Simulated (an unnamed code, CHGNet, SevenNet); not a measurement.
## Mo₂N (I4₁/amd, No. 141, 6 atoms in the primitive cell, a and c of the conventional cell; start mp-27953): properties by level of theory

```
level (code)     lattice constant a (Å)  lattice parameter c (Å)
---------------  ----------------------  -----------------------
CHGNet-r²SCAN                     4.416                    7.402
SevenNet-l3i5                         …                    8.059
PBEsol (unnamed code)                       …                    7.953
```

**Question.** What belongs in the gaps?

**Answer.** 
- SevenNet-l3i5, lattice constant a (Å): 4.268
- PBEsol (unnamed code), lattice constant a (Å): 4.214

Caveats: the relaxation could not lower the start's symmetry, so the cell can be a saddle point above a distorted one (CHGNet-r²SCAN, SevenNet-l3i5, PBEsol). The unnamed code's density-functional and Hartree–Fock values are scalar-relativistic unless marked +SOC, with PAW data made under PBE.

The crystal itself was run without spin with PBEsol; a magnetic state was not tried in these runs.

A start named mp-… is a Materials Project structure, which need not be a measured phase.
